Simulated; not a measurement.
One structure in several materials: (110) film, 3 layers, bare. Model cells with vacuum, each cut from its own PBE crystal and relaxed in the symmetry of the start; in-plane lattice held, smallest surface cell. Spin was allowed only where a name says so.

Candidates: NaCl (rock salt); LiH (rock salt); KBr (rock salt); LiF (rock salt). Spin-orbit coupling is left out.

Task: Rank these by gap (lowest first), as PBE gives it.

Result: LiH (rock salt) (2.7 eV), KBr (rock salt) (3.6 eV), NaCl (rock salt) (4.0 eV), LiF (rock salt) (5.6 eV)
